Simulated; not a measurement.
Start from ZnSe in the zinc blende structure (space group F-43m, No. 216; a = 5.568 Å). Axes: x, y, z lie along the cube axes.

Structures relaxed with DFT with LDA, PAW potentials and a 420 eV plane-wave cutoff, no spin-orbit coupling.

Base:

Simulated powder pattern, Mo Kα, λ = 0.71073 Å (kinematic, ideal powder, no thermal factors, no anomalous dispersion; the 10 strongest lines at most, above 2 %, up to 2θ = 40°):

```tsv
2θ (°)	I/Imax (%)	hkl
12.69	100	(111)
20.80	81	(220)
24.44	51	(311)
29.58	14	(400)
32.31	21	(331)
36.44	28	(422)
38.74	15	(511)
```

It is then changed as follows: uniaxial strain ε_zz = −2.50 %, all other strain components held at zero; the atoms relax in the strained cell.

Q: Where do the lines fall after the change?

A: 
Simulated powder pattern, Mo Kα, λ = 0.71073 Å (kinematic, ideal powder, no thermal factors, no anomalous dispersion; the 10 strongest lines at most, above 2 %, up to 2θ = 40°):

```
2θ (°)  d (Å)  I/Imax (%)    hkl
------  -----  ----------  -----
12.80   3.187         100  (111)
20.80   1.968          27  (202)
21.07   1.943          53  (220)
24.50   1.675          34  (311)
24.97   1.644          16  (131)
29.58   1.392         9.5  (400)
32.71   1.262          14  (331)
36.61   1.132          19  (422)
37.09   1.117         8.8  (242)
38.78   1.070         7.6  (511)
```

The indices after the change refer to the base's conventional cell with its axes reordered, so that the second index, not the third, belongs to the compressed z axis; one index is shown for lines that coincide. The space group is now I-4m2 (No. 119).

Stability against distortions was not tested.
